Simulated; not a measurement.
Start of a relaxation of (C)7/(BN)7 zinc blende (110) superlattice on BN +1.0%:

```xyz
28
Lattice="2.5887 0.0000 0.0000 0.0000 3.6609 0.0000 0.0000 0.0000 17.5636" Properties=species:S:1:pos:R:3 pbc="T T T"
C      0.0000     0.0000     0.0000
C      1.2943     0.9152     0.0000
C      1.2943     1.8305     1.2365
C      0.0000     2.7457     1.2365
C      0.0000     0.0000     2.4731
C      1.2943     0.9152     2.4731
C      1.2943     1.8305     3.7096
C      0.0000     2.7457     3.7096
C      0.0000     0.0000     4.9462
C      1.2943     0.9152     4.9462
C      1.2943     1.8305     6.1827
C      0.0000     2.7457     6.1827
C      0.0000     0.0000     7.4192
C      1.2943     0.9152     7.4192
B      1.2943     1.8305     8.6738
N      0.0000     2.7457     8.6738
B      0.0000     0.0000     9.9463
N      1.2943     0.9152     9.9463
B      1.2943     1.8305    11.2189
N      0.0000     2.7457    11.2189
B      0.0000     0.0000    12.4914
N      1.2943     0.9152    12.4914
B      1.2943     1.8305    13.7640
N      0.0000     2.7457    13.7640
B      0.0000     0.0000    15.0365
N      1.2943     0.9152    15.0365
B      1.2943     1.8305    16.3091
N      0.0000     2.7457    16.3091
```

Method: PBE (plane waves to 420 eV, PAW). No spin–orbit coupling. Its k-point mesh 9×7×2, Fermi–Dirac width 0.01 eV.

Held fixed: cell quantities a, b, angles; free forces relaxed under 0.02 eV/Å.

Q: What does it relax into, and how much energy is released?

A: The energy falls by 0.265 eV, and the end has space group Pmm2, which the start had and the run cannot lower.

```xyz
28
Lattice="2.5887 0.0000 0.0000 0.0000 3.6609 0.0000 0.0000 0.0000 17.7967" Properties=species:S:1:pos:R:3 pbc="T T T"
C      0.0000    -0.0267    -0.0101
C      1.2943     0.8716    -0.0100
C      1.2943     1.7805     1.2444
C      0.0000     2.6927     1.2339
C      0.0000    -0.0447     2.4973
C      1.2943     0.8703     2.5023
C      1.2943     1.7832     3.7588
C      0.0000     2.6981     3.7588
C      0.0000    -0.0447     5.0204
C      1.2943     0.8703     5.0154
C      1.2943     1.7805     6.2733
C      0.0000     2.6927     6.2837
C      0.0000    -0.0267     7.5278
C      1.2943     0.8716     7.5277
B      1.2943     1.8487     8.8160
N      0.0000     2.7895     8.8101
B      0.0000     0.0533    10.0972
N      1.2943     0.9653    10.1104
B      1.2943     1.8784    11.3800
N      0.0000     2.7931    11.3746
B      0.0000     0.0501    12.6572
N      1.2943     0.9645    12.6572
B      1.2943     1.8784    13.9344
N      0.0000     2.7931    13.9398
B      0.0000     0.0533    15.2171
N      1.2943     0.9653    15.2039
B      1.2943     1.8487    16.4984
N      0.0000     2.7895    16.5043
```
